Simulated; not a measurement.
The reference is TaC in the rock salt structure (space group Fm-3m, No. 225; a = 4.463 Å; relaxed with 0.1 eV smearing). Axes: x, y, z lie along the cube axes.

The values are results of r2SCAN/PAW, no spin-orbit coupling, earlier PAW set, not measurements.

Base values:

* **Pressure**: 0.0 GPa
* **Shortest interatomic distance**: 4.217 bohr

Now apply this change: a pure shear with ε_xy = ε_yx = -0.0062, atoms relaxed at fixed cell.

### Question
What happens to the pressure?

### Answer
The pressure (mean of the normal stresses, compression positive) remains 0.0 GPa.

### Question
What does the calculation give for the energy relative to the base after the change?

### Answer
The energy increases by 1.0 meV/atom.

### Question
What does the calculation give for the shortest interatomic distance after the change?

### Answer
The shortest interatomic distance is still 4.217 bohr.

The cells carry an imposed strain or load. Stability against distortions was not tested. The final runs are not spin-polarised. An odd electron count without spin: TaC.
